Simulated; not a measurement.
Base system: InAs in the zinc blende structure (space group F-43m, No. 216; a = 6.026 Å). Axes: x, y, z lie along the cube axes.

The values are results of plane-wave PAW DFT at the LDA level (unnamed code 420 eV), scalar-relativistic without spin-orbit coupling, not measurements. At this level unstrained InAs wrongly has no gap: the s-like level at Γ, in reality the conduction-band minimum, lies below the p-like valence top. The Γ entry under strain is therefore a p-like level split off by the strain, not the usual s-like conduction minimum.

Strains are applied to the cell and any free atomic positions relax; under biaxial strain the out-of-plane vector relaxes too.

One change was made to it. Results:

```tsv
quantity	base	after
valley order (the lowest conduction-band minima on the path, energy above the VBM, named in the base's zone)	–	Γ 0.03 eV; L along [111] 0.46 eV; L along [1-1-1] 0.75 eV; X along [001] 1.33 eV
pressure (mean of the normal stresses, compression positive)	0.0 GPa	-1.3 GPa
energy relative to the base (free energy F)	0 meV/atom	+5.7 meV/atom
shortest interatomic distance	260.9 pm	261.4 pm
```

**Question.** Which of these changes matches the shifts?
A) biaxial strain +1.67 %, plane normal [111], relaxed out of plane
B) biaxial strain +0.42 %, plane normal [111], relaxed out of plane
C) biaxial strain +2.08 %, plane normal [111], relaxed out of plane

**Answer.** A, biaxial strain +1.67 %, plane normal [111], relaxed out of plane. For comparison, the valley order in the other runs: biaxial strain +0.42 %, plane normal [111], relaxed out of plane gives Γ 0.02 eV; L along [111] 0.73 eV; L along [1-1-1] 0.80 eV; X along [001] 1.41 eV; biaxial strain +2.08 %, plane normal [111], relaxed out of plane gives Γ 0.04 eV; L along [111] 0.39 eV; L along [1-1-1] 0.73 eV; X along [001] 1.30 eV.

Stability against distortions was not tested. The final runs are not spin-polarised.
